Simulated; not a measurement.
Bader charge (e) of the atoms of the slab's upper half, from the top down, for a constructed model of the (0001) surface of hcp Ru, a pseudomorphic layer of Cr in the host's stacking (bottom of the slab: a bare face, its two planes held).

Computed with PBE (plane waves to 420 eV, PAW).

Set-up: 7 atoms, 13.3 Å thick at the start with caps and adatoms (thin: gaps and levels are the slab's own); mesh 16x16x1; 0.1 eV smearing; dipole correction on; 2 atoms held, the rest relaxed; symmetry of the start imposed; spin-polarised, no spin-orbit, no U. The starting moment vanished. In PBE it is, or lies within 0.01 eV a 1x1 cell of, the lowest of the 2 structures of its composition computed so far; subsurface sites and larger cells were not tried.

```csv
atom,depth (Å),Bader charge (e)
Cr7,0.00,0.26
Ru6,1.95,-0.25
Ru5,4.17,-0.02
Ru4,6.30,0.01
```
